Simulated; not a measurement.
# Band gap of rock-salt ZnS (model structure) at several levels of theory

No measured value is used here.

```csv
level (code),value (eV),cell (Å³/atom)
LDA,0.00,15.31
PBE,0.00,16.61
PBEsol,0.00,15.79
r²SCAN,0.14,16.21
HSE06,[?],16.36
PBE0,[?],16.21
```

Question: Fill in the missing entries.

Answer: 
- HSE06, value (eV): 0.75
- PBE0, value (eV): 1.40

Computed values are for a static lattice. A gap of zero means that the bands touch or overlap; how far they overlap is not shown.  LDA, PBE, PBEsol, r²SCAN, HSE06, PBE0: the gap is read on the k mesh or supercell of the run alone and can be too large. HSE06, PBE0: hybrids on metals are sensitive to the k mesh and can open a false gap. Values are at the level's own relaxed cell; PBE0 at the r²SCAN cell. K meshes differ between the levels. The program's density-functional and Hartree–Fock values are scalar-relativistic unless marked +SOC, with PAW data made under PBE.

A model structure was made by putting elements into a prototype or built by hand; it is no filed structure, need not be a known phase, and can be a saddle point held by its symmetry.
